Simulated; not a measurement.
## Response to strain in AlSb

Base system: AlSb in the zinc blende structure (space group F-43m, No. 216; a = 6.226 Å). Axes: x, y, z lie along the cube axes.

Strains are applied to the cell and any free atomic positions relax; under biaxial strain the out-of-plane vector relaxes too.

Calculations: DFT with PBE, PAW potentials and a 420 eV plane-wave cutoff, no spin-orbit coupling.

```csv
case,gap character,band gap,shortest interatomic distance
base,–,1.24 eV,2.696 Å
"biaxial strain +0.66 %, plane normal [001], relaxed out of plane","indirect, Γ → N",1.17 eV,2.702 Å
"biaxial strain +0.63 %, plane normal [111], relaxed out of plane","indirect, Γ → T",1.09 eV,2.697 Å
uniaxial strain ε_yy = +1.28 %,direct at Γ,1.16 eV,2.707 Å
```

With Sb present, leaving out spin-orbit coupling can change the band edges. Stability against distortions was not tested. Labels are those of the standard path for the cell's own space group.
